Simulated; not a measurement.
## ZrO2 with two functionals, Zr → Hf

Consider ZrO₂ in the fluorite structure (space group Fm-3m, No. 225; a = 5.116 Å).

(Cell as relaxed with PBE.)

Levels (PAW): PBE (420 eV, no spin-orbit coupling); PBEsol (420 eV, without spin-orbit coupling).

Each level relaxes its own structure.

| base | PBE | PBEsol |
|---|---|---|
| volume per atom | 11.16 Å³ | 10.82 Å³ |
| lattice parameter a | 511.6 pm | 506.4 pm |
| band gap | 3.32 eV | 3.33 eV |

The change: full substitution Zr → Hf; the structure is relaxed again.

```tsv
quantity	PBE	PBEsol
volume per atom	11.04 Å³	10.69 Å³
band gap	3.75 eV	3.69 eV
```

For HfO₂, PBE's volume per atom lies 0.35 Å³ above PBEsol's (3.2 %), and PBE's band gap lies 0.06 eV above PBEsol's. Neither level is exact; PBEsol is the comparison here, not a measurement.

Spin-orbit coupling, missing from the scalar runs, can matter with Hf. No phonon test of stability was made. This is not the structure that HfO2 has at room temperature and ambient pressure. This is not the structure that ZrO2 has at room temperature and ambient pressure.
